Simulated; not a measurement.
# Short convergence ladders for Li2HfO3 (C2/m, 6 atoms in the cell)

```
Li2HfO3
1.0
    4.80618    -2.09009     0.00000
    4.80618     2.09009     0.00000
   -0.06897     0.00000     3.19758
Li Hf O
2 1 3
Cartesian
  6.27737   0.00000   1.62178
  3.26603   0.00000   1.57580
  0.00000   0.00000   0.00000
  8.23049   0.00000   1.56896
  1.31291   0.00000   1.62862
  4.80618   0.00000   0.00000
```

Base method: LDA (PW92), default PAW files made with PBE (plane waves).

Base settings: basis.ecutwfc = 420 eV; kpoints.mp_grid.grid = 7 7 8; hamiltonian.xc = lda; hamiltonian.pseudopotentials = {kind: paw} (the program's default PAW files); scf.occupations.method = fermi_dirac; scf.occupations.width = 0.02 eV.

Core times come from one kind of shared machine, to one figure; runs under 30 s give none.

**Zone-centre phonons against the cutoff**

In this ladder: scf.occupations.method = fixed; scf.occupations.width = default; phonons.method = dfpt; phonons.dielectric = true; phonons.rigid_motions = translations.

The mesh stays at the base's, so the ladder's end is converged at best in this setting alone.

Frequencies are those of the unrelaxed cell, without the LO-TO term of polar crystals.

Only quantities that move along the ladder and can be compared are tabulated.

ε∞ and Born charges come from denser meshes that the program picks itself.

```tsv
basis.ecutwfc	highest zone-centre frequency (cm⁻¹)	lowest optical frequency (cm⁻¹)	largest Born charge (mean of the diagonal) (e)	core time / last (rough)
210 eV	630.2	87.1	5.110	0.6
295 eV	615.4	206.1	5.038	0.7
355 eV	620.1	203.7	5.039	0.7
420 eV	619.5	200.7	5.042	1
```

Coarsest basis.ecutwfc that holds the largest Born charge (mean of the diagonal) within 0.02 e of the last step, with all finer ones: 295 eV; the step before is off by 0.068 e.

Coarsest basis.ecutwfc that holds the highest zone-centre frequency within 2 cm⁻¹ of the last step, with all finer ones: 355 eV; the step before is off by 4.0 cm⁻¹.

State of the lowest optical frequency at the end of the ladder: still drifting one way, by 5.5 cm⁻¹ over the last two steps, so the last step is no safe reference.

**The force threshold of a relaxation**

On Li2HfO3 (Cm, 6 atoms in the cell): one atom moved by 0.15 angstrom.

In this ladder: relax = atoms.

The mesh stays at the base's, so the ladder's end is converged at best in this setting alone.

Only quantities that move along the ladder and can be compared are tabulated.

| relax.f_tol | free energy less the last step's (meV/atom) | largest force left (eV/Å) | relaxation steps | core time / last (rough) |
|---|---|---|---|---|
| 0.2 eV/Å | 1.62 | 0.1461 | 2 | – |
| 0.05 eV/Å | 0.02 | 0.0445 | 4 | 0.3 |
| 0.02 eV/Å | 0.00 | 0.0010 | 6 | 0.3 |
| 0.001 eV/Å | 0.00 | 0.0007 | 7 | 1 |

Coarsest relax.f_tol that holds the free energy within 0.05 meV/atom of the last step, with all finer ones: 0.05 eV/Å, at about 0.3 of the last step's time; the step before is off by 1.6 meV/atom.

Coarsest relax.f_tol that holds the largest force left within 0.01 eV/Å of the last step, with all finer ones: 0.02 eV/Å, at about 0.3 of the last step's time; the step before is off by 0.044 eV/Å.

On the base run: the starting cell comes from a database of computed structures (which also holds hypothetical and non-ambient phases and stackings), without a prior relaxation at this level. Its lattice was rescaled by up to half a per cent. In the base run, with a pressure of about -7 GPa the cell is away from its equilibrium volume at this level.

Keys are those of the program.
